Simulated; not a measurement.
Cl on the 1x1 (101) surface of anatase TiO2 (cut with top plane O), one in a 1x1 cell, energies for each (19.8 Å²). Energies are against ½ Cl2(g), without zero-point or thermal terms; each row is named by its start (#2, #3: further inequivalent places of a kind).

Host crystal: anatase TiO2, with a band gap (PBE, scalar-relativistic without spin-orbit coupling).

Level of theory: PBE (plane waves to 420 eV, PAW).

Slab: 19 atoms, 9.4 Å thick at the start under the adsorbate (thin: gaps and levels are the slab's own); k 6x4x1, smearing 0.01 eV, dipole-corrected; 7 atoms held, the rest relaxed; each run with such symmetry as its start has; spin-polarised, no spin-orbit, no U, no dispersion correction.

A negative adsorption energy means that the adsorbate is more stable on the surface than in its reference. Starts that drift may end in the same place. Heights count from the host atoms within 0.3 Å of the top one.

```
starting site                                                                    E_ads (eV)  height (Å)  nearest host atom (Å)                     bonded to  change of the vacuum step (eV)  lateral drift (Å)  moment (μB)
-------------------------------------------------------------------------------  ----------  ----------  ---------------------  ----------------------------  ------------------------------  -----------------  -----------
top O                                                                                  0.93        1.66                 O 2.35                            Ti                            0.52                1.6          1.0
top O #2                                                                               0.94        1.54                 O 2.47                            Ti                            0.61                1.2          1.0
over Ti at depth 0.9 Å                                                                 0.93        1.66                 O 2.35                            Ti                            0.52                0.0          1.0
over Ti at depth 1.4 Å (the adsorbate is not bonded to the surface)                    1.22        2.15                 O 2.47  none within bonding distance                            1.55                0.0          1.0
hollow O-O-O over O at depth 4.4 Å (the adsorbate is not bonded to the surface)        1.14        1.78                 O 2.58  none within bonding distance                            1.14                1.8          1.0
bridge O-O-O (span 3.8 Å) (the adsorbate is not bonded to the surface)                 1.14        1.78                 O 2.59  none within bonding distance                            1.14                1.6          1.0
bridge O-O (span 2.8 Å)                                                                0.93        1.65                 O 2.35                            Ti                            0.49                1.1          1.0
```
